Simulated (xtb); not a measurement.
xtb 6.7.1, GFN1-xTB: Ga2(mu-H)2(Me)4 ([CH3][GaH][CH3].[CH3][GaH][CH3]), 20 atoms. The geometry is a generated start, not checked to be a minimum at this level.

```json
{
 "method": "GFN1-xTB",
 "--acc": "1 (default)",
 "--etemp (K)": "300 (default)",
 "detailed input (--input)": "none: ANC optimiser, Lindh (1995) Hessian, microcycle=20, maxdispl=1.0, hlow=0.01 (default)",
 "basis_functions": "64",
 "valence_electrons": "36"
}
```

```xyz
20

Ga     1.4357    -0.3206    -0.0126
Ga    -1.4244     0.3245    -0.0195
H     -0.0945     1.3411    -0.0600
C      2.1301    -0.0206     1.8717
H      2.3534    -0.9682     2.3724
H      1.3798     0.5065     2.4697
H      3.0440     0.5809     1.8707
C      2.2540    -0.0559    -1.8517
H      2.9640    -0.8548    -2.0933
H      2.7916     0.8971    -1.9133
H      1.4682    -0.0562    -2.6153
H      0.0977    -1.3319    -0.0529
C     -2.1320     0.0157     1.8563
H     -2.8698    -0.7918     1.8707
H     -2.6134     0.9108     2.2600
H     -1.3162    -0.2582     2.5302
C     -2.2488     0.0577    -1.8537
H     -2.7526    -0.9101    -1.9261
H     -1.4773     0.1020    -2.6282
H     -2.9893     0.8317    -2.0749
```

The structure is relaxed from this start with --opt LEVEL for the levels crude, sloppy, loose, lax, normal, tight, vtight, extreme, once each. Up to the end of the extreme run atoms move by at most 0.59 Å along an axis.

Task: What is the loosest level that ends within 1 meV of the extreme run, and how many cycles does it take?

Result: normal: 23 cycles against 43, ending 0.72 meV above.

```
level    cycles  energy above the extreme run (meV)  gradient norm (eV/Å)
-------  ------  ----------------------------------  --------------------
crude         7                                  17                  0.19
sloppy        9                                  12                  0.18
loose        11                                 9.0                  0.11
lax          17                                 4.3                 0.050
normal       23                                0.72                 0.042
tight        31                               0.072                0.0071
vtight       36                               0.024                0.0062
extreme      43                                   —                0.0021
```
